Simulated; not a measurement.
Adsorption energy and surface dipole of F on the unreconstructed (110) surface of CoAl (top plane Al + Co), one in a 1x1 cell, started at the site 'hollow Al-Al-Co', worked from the runs' numbers; total energies count from the potentials' own zero.

Computed with PBE (plane waves to 420 eV, PAW).

Slab: 9 atoms, 6.2 Å thick at the start under the adsorbate (thin: gaps and levels are the slab's own); k 10x8x1, smearing 0.1 eV, dipole-corrected; 4 atoms held, the rest relaxed; held to the start's symmetry, so lower structures may exist; no spin, no spin-orbit, no U, no dispersion correction.

| quantity | value |
|---|---|
| slab with the adsorbate | -23465.401 eV |
| clean slab, same cell and mesh | -22656.243 eV |
| reference, ½ F2(g) | -805.593 eV |
| area of the cell | 11.50 Å² |
| shift of the top vacuum level on adsorption | 0.275 eV |

### Question
What is the adsorption energy against this reference?

### Answer
E(slab + adsorbate) − E(slab) − E(reference) = -3.56 eV, so the adsorbate is more stable on the surface than in the reference, at a coverage of 8.69 a nm².

### Question
What dipole does the adsorbate add along the outward normal (Helmholtz relation, ε₀ = 0.005526 e/(V·Å))?

### Answer
p = −ε₀·A·ΔV = -0.017 e·Å = -0.08 D; its negative end points to the vacuum, which raises the vacuum level.
